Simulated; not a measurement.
# ZnS, response to strain

Consider ZnS in the zinc blende structure (space group F-43m, No. 216; a = 5.4434 Å). Axes: x, y, z lie along the cube axes.

Strains are applied to the cell and any free atomic positions relax; under biaxial strain the out-of-plane vector relaxes too.

The values are results of PBE, PAW, 420 eV (without spin-orbit coupling), not measurements.

Notes on the quantities. pressure: mean of the normal stresses, compression positive.

| change | volume per atom | band gap | pressure |
|---|---|---|---|
| base | 20.16 Å³ | 2.02 eV | 0.01 GPa |
| biaxial strain −2.00 %, plane normal [001], relaxed out of plane | 19.81 Å³ | 2.03 eV | 1.25 GPa |
| biaxial strain −1.50 %, plane normal [001], relaxed out of plane | 19.90 Å³ | 2.03 eV | 0.93 GPa |
| biaxial strain −1.00 %, plane normal [001], relaxed out of plane | 19.99 Å³ | 2.03 eV | 0.61 GPa |
| biaxial strain −0.50 %, plane normal [001], relaxed out of plane | 20.08 Å³ | 2.02 eV | 0.30 GPa |
| biaxial strain +0.50 %, plane normal [001], relaxed out of plane | 20.25 Å³ | 1.97 eV | -0.29 GPa |
| biaxial strain +1.00 %, plane normal [001], relaxed out of plane | 20.33 Å³ | 1.93 eV | -0.57 GPa |
| biaxial strain +1.50 %, plane normal [001], relaxed out of plane | 20.41 Å³ | 1.89 eV | -0.84 GPa |
| biaxial strain +2.00 %, plane normal [001], relaxed out of plane | 20.49 Å³ | 1.85 eV | -1.11 GPa |
| biaxial strain +2.50 %, plane normal [001], relaxed out of plane | 20.56 Å³ | 1.81 eV | -1.37 GPa |

Whether these cells are dynamically stable was not tested.
